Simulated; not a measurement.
## PBE against r2SCAN: HfO2, pressure 3 GPa

The reference is HfO2 (space group P4_2/nmc, No. 137; a = 3.6048 Å, c = 5.2650 Å).

(Cell as relaxed with PBE.)

Levels (PAW, earlier PAW set): PBE (420 eV, no spin-orbit coupling); r2SCAN (500 eV, no spin-orbit coupling).

Each level relaxes its own structure.

```csv
base,PBE,r2SCAN
volume per atom,11.40 Å³,11.10 Å³
lattice parameter a,3.605 Å,3.577 Å
band gap,4.67 eV,5.27 eV
```

Now apply this change: cell and atoms relaxed at a pressure of 3 GPa.

```
quantity                         PBE           r2SCAN
-------------------  ---------------  ---------------
c/a ratio                      1.454            1.449
gap character        indirect, Z → Γ  indirect, A → Γ
smallest direct gap          4.74 eV          5.34 eV
lattice parameter a          3.590 Å          3.564 Å
```

PBE's c/a ratio lies 0.0044 above r2SCAN's; they disagree on the gap character; PBE's smallest direct gap lies 0.60 eV below r2SCAN's; PBE's lattice parameter a lies 0.026 Å above r2SCAN's (0.7 %). Neither level is exact; r2SCAN is the comparison here, not a measurement.

Spin-orbit coupling, missing from the scalar runs, can matter with Hf. Load acts through the strain it causes; cell and atoms are relaxed under it. No phonon test of stability was made. This is not the structure that HfO2 has at room temperature and ambient pressure.
